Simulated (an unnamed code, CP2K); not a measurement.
A CP2K input for a self-consistent single point of As (P-1, 2 atoms in the cell) (DFT PBE, GPW, DZVP-MOLOPT-SR-GTH basis, GTH-PBE potentials (GTH_POTENTIALS)):

```
&GLOBAL
  PROJECT run
  RUN_TYPE ENERGY_FORCE
  PRINT_LEVEL MEDIUM
&END GLOBAL
&FORCE_EVAL
  METHOD Quickstep
  STRESS_TENSOR ANALYTICAL
  &DFT
    BASIS_SET_FILE_NAME BASIS_MOLOPT
    POTENTIAL_FILE_NAME GTH_POTENTIALS
    &QS
      METHOD GPW
      EPS_DEFAULT 1E-10
    &END QS
    &MGRID
      CUTOFF 400
      REL_CUTOFF 50
      NGRIDS 4
    &END MGRID
    &SCF
      SCF_GUESS ATOMIC
      EPS_SCF 1E-6
      MAX_SCF 100
      ADDED_MOS 4
      &DIAGONALIZATION
        ALGORITHM STANDARD
      &END DIAGONALIZATION
      &MIXING
        METHOD BROYDEN_MIXING
        ALPHA 0.3
        NBUFFER 10
        BETA 1
      &END MIXING
      &SMEAR ON
        METHOD FERMI_DIRAC
        ELECTRONIC_TEMPERATURE [K] 1160.45
      &END SMEAR
    &END SCF
    &KPOINTS
      SCHEME MONKHORST-PACK 7 7 7
    &END KPOINTS
    &XC
      &XC_FUNCTIONAL PBE
      &END XC_FUNCTIONAL
    &END XC
    &PRINT
      &MO
        EIGENVALUES T
        OCCUPATION_NUMBERS T
        NDIGITS 8
        FILENAME mo
        &EACH
          QS_SCF 0
        &END EACH
        ADD_LAST NUMERIC
      &END MO
      &MULLIKEN ON
      &END MULLIKEN
    &END PRINT
  &END DFT
  &SUBSYS
    &CELL
      ABC 4.29204700 4.29204741 4.29204680
      ALPHA_BETA_GAMMA 51.87823996 51.87824685 51.87825332
      PERIODIC XYZ
    &END CELL
    &COORD
      SCALED
      As       0.21578100     0.22545700     0.22706200
      As       0.78421900     0.77454300     0.77293800
    &END COORD
    &KIND As
      BASIS_SET DZVP-MOLOPT-SR-GTH-q5
      POTENTIAL GTH-PBE-q5
    &END KIND
  &END SUBSYS
  &PRINT
    &FORCES ON
    &END FORCES
    &STRESS_TENSOR ON
    &END STRESS_TENSOR
  &END PRINT
&END FORCE_EVAL
```

### Question
Translate this input to the unnamed code.

### Answer
This is the input that was run; spellings and numerical settings could be chosen otherwise.

Unnamed-code input:
```yaml
# As
crystal:
  lattice:
    - [1.87741000, 1.08392300, 3.70433700]
    - [-1.87741000, 1.08392300, 3.70433700]
    - [0.00000000, -2.16784600, 3.70433700]
  atoms:
    - { symbol: As, position: [0.21578100, 0.22545700, 0.22706200] }
    - { symbol: As, position: [0.78421900, 0.77454300, 0.77293800] }
basis:
  ecutwfc: 30.9 Ry
kpoints:
  mp_grid: { grid: [7, 7, 7] }
hamiltonian:
  xc: pbe
  pseudopotentials: { kind: paw }
scf:
  occupations: { method: fermi_dirac, width: 0.0073 Ry }
output:
  forces: true
  eigenvalues: true
  stress: true
```

Basis settings and potentials, where a program has them, do not carry over. This input uses DFT, PBE, plane waves, PAW files. The width in Ry is rounded to four decimals.

The starting cell comes from a database of computed structures (which also holds hypothetical and non-ambient phases and stackings), without a prior relaxation at this level. Its atoms were displaced at random from the sites of space group no. 166.
